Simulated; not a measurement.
## Fermi-surface data of Ni3Al (Pm-3m)

Input:

```
AlNi3
1.0
    3.51922     0.00000     0.00000
    0.00000     3.51922     0.00000
    0.00000     0.00000     3.51922
Al Ni
1 3
Direct
  0.00000   0.00000   0.00000
  0.00000   0.50000   0.50000
  0.50000   0.00000   0.50000
  0.50000   0.50000   0.00000
```
The run started spin-polarised and ended ferromagnetic.

Method: PBEsol, rigid bands (plane waves, PAW, scalar-relativistic). Geometry: cell and atoms relaxed with PBEsol.

```
Quantity                                                                    Result
-----------------------------------------------  ---------------------------------
density of states at the Fermi level             3.51 states/(eV·cell), both spins
bare Sommerfeld coefficient                               2.1 mJ/(mol of atoms·K²)
Drude plasma energy                                                         4.4 eV
root-mean-square Fermi velocity                                          3.0e5 m/s
resistivity times τ                                                26 ×10⁻²² Ω·m·s
spin polarisation of the density of states                                   -0.55
spin polarisation of the conductivity (equal τ)                              -0.11
```

A metal at this level (no band gap); rigid bands, thermally averaged at 300 K, both spins. The ferromagnetic order is imposed at its 0 K moment, whatever the Curie temperature. Spin-orbit coupling is left out. τ is one relaxation time for all states.
